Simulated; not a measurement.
**What N → F does to Ta2N**

Consider Ta$_{2}$N in the anti-CdI2 type structure (space group P-3m1, No. 164; a = 3.0749 Å, c = 4.8509 Å).

Perturbation: F takes the place of N on all its sites, then cell and atoms are relaxed.

All numbers come from PBE-D3(BJ), PAW, 420 eV (spin-orbit coupling left out). Γ-centred 17×17×8 mesh, Fermi–Dirac width 0.05 eV, for the changed cell.

The density shrinks by 2.98 g/cm³, from 15.71 g/cm³ to 12.73 g/cm³ and the lattice parameter a rises by 0.096 Å to 3.171 Å. The c/a ratio goes up by 0.220 to 1.798 and the space group remains P-3m1 (No. 164). The shortest interatomic distance goes up by 0.453 Å (from 2.167 Å, Ta–N, to 2.620 Å, now Ta–Ta) and the band gap is still zero.

Final structure:

```
CELL_PARAMETERS angstrom
      3.17139     0.00000     0.00000
     -1.58570     2.74651     0.00000
      0.00000     0.00000     5.70199
ATOMIC_POSITIONS crystal
  F  0.00000 0.00000 0.00000
  Ta 0.33333 0.66667 0.33571
  Ta 0.66667 0.33333 0.66429
```

Whether these cells are dynamically stable was not tested. As relaxed here, Ta2F is a hypothetical phase, not in the database extracts checked. No Hubbard U is applied. All final runs are without spin polarisation. An odd electron count without spin: Ta2F and Ta2N. Ta2F has a high density of states at the Fermi level and may be magnetic at this level.
